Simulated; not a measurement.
```
CELL_PARAMETERS angstrom
     17.00000     0.00000     0.00000
      0.00000    16.00000     0.00000
      0.00000     0.00000     3.01408
ATOMIC_POSITIONS crystal
  Li 0.34053 0.50000 0.28080
  Li 0.42026 0.35318 0.71968
  Li 0.42026 0.64682 0.71968
  Li 0.50000 0.50000 0.00000
  Li 0.57974 0.35318 0.28032
  Li 0.57974 0.64682 0.28032
  Li 0.65947 0.50000 0.71920
```

Computed with PBE (plane waves to 420 eV, PAW). Mesh 1×1×22. No spin polarisation. One-dimensional cell, images about 11 Å apart. A model structure. Symmetry and one short period hold its shape; lower forms weren't sought. Buckling under compression is shut out by symmetry and the short period.

Question: Say what this body is, and give its properties.

Answer: Bare Li wire along [111], 7 atoms a period. An idealised model, cut from the bulk lattice.
```
Quantity                                                                                                            Result
--------------------------------------------------------------------  ----------------------------------------------------
largest distance between nuclei across the axis                                                                     5.42 Å
energy over the bulk Li                                                                                      +354 meV/atom
PBE gap                                                                                               none (under 0.01 eV)
crossings of the Fermi level between Γ and the zone edge (49 points)  5, each for both spins (ideal conductance 5 × 2e²/h)
work function (PBE)                                                                                                3.13 eV
axial stiffness dF/dε                                                                                                17 nN
```
